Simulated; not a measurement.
A computed series for ZrSe2: response to strain

Base system: ZrSe$_{2}$ in the CdI2 type structure (space group P-3m1, No. 164; a = 3.660 Å, c = 5.841 Å; layered, stacked along the Cartesian z axis; relaxed with 0.1 eV smearing). Axes: x lies along a and z along c of the hexagonal cell.

Strains are applied to the cell and any free atomic positions relax; under biaxial strain the out-of-plane vector relaxes too; under stress the whole cell relaxes.

Calculations: PBEsol-D3(BJ) (plane waves to 420 eV, PAW, no spin-orbit coupling).

Notes on the quantities. pressure: mean of the normal stresses, compression positive.

| case | shortest interatomic distance | pressure | space group |
|---|---|---|---|
| base | 2.656 Å | 0.0 GPa | P-3m1 (No. 164) |
| biaxial strain −3.70 %, plane normal [001], relaxed out of plane | 2.635 Å | 3.5 GPa | P-3m1 (No. 164) |
| biaxial strain +0.59 %, plane normal [001], relaxed out of plane | 2.659 Å | -0.5 GPa | P-3m1 (No. 164) |
| biaxial strain +3.21 %, plane normal [001], relaxed out of plane | 2.677 Å | -2.6 GPa | P-3m1 (No. 164) |
| isotropic strain −1.72 % | 2.638 Å | 2.8 GPa | P-3m1 (No. 164) |
| uniaxial strain ε_xx = −5.22 % | 2.630 Å | 3.0 GPa | C2/m (No. 12) |
| uniaxial strain ε_xx = +5.77 % | 2.653 Å | -2.7 GPa | C2/m (No. 12) |
| uniaxial strain ε_zz = +2.85 % | (withheld) | (withheld) | P-3m1 (No. 164) |
| uniaxial stress, 1 GPa tension along x | 2.654 Å | – | C2/m (No. 12) |

Task: What belongs in the blanks?

Result: 
- uniaxial strain ε_zz = +2.85 %, shortest interatomic distance: 2.661 Å
- uniaxial strain ε_zz = +2.85 %, pressure: -0.8 GPa

Stability under load was not tested beyond the relaxation. The final runs are not spin-polarised.

The program is an electronic-structure code.
